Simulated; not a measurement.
Consider a (0001) superlattice of 15 layers of ZnSe and 1 of CdSe (both in the wurtzite type), in-plane lattice that of CdSe; the cell holds Zn15Se16Cd1 (ZnSe held in this type, which need not be the stable form).

Method: PBE (plane waves to 420 eV, PAW). Spin–orbit coupling is left out; PBE gaps are too small against experiment. Its k-point mesh 6×6×1, Fermi–Dirac width 0.01 eV.

Task: Predict its period and gap.

Result: period: 51.31 Å
in-plane lattice vector: 4.383 Å
strain of bulk ZnSe held on this lattice, in plane and along the normal: +8.28 %, then -4.21 %
PBE gap of the superlattice over the mesh and listed points off it: 0.68 eV
